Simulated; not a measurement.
The parent structure is Na in the bcc (W type) structure (space group Im-3m, No. 229; a = 4.199 Å; relaxed with 0.1 eV smearing). Axes: x, y, z lie along the cube axes.

Method: PBE (PAW, no spin-orbit coupling).

Base values:

- Shortest interatomic distance = 3.637 Å

Now apply this change: a pure shear with ε_xy = ε_yx = 0.0057, atoms relaxed at fixed cell.

Task: Estimate the effect on the stress, shortest interatomic distance and energy relative to the base.

Result: The stress (xx, yy, zz, yz, xz, xy; compression positive) is (0.0, 0.0, 0.0, 0.0, 0.0, -0.1) GPa; the shortest interatomic distance shrinks by 0.014 Å, from 3.637 Å to 3.623 Å; the energy stays essentially unchanged.

The cells carry an imposed strain or load. No phonon test of stability was made.
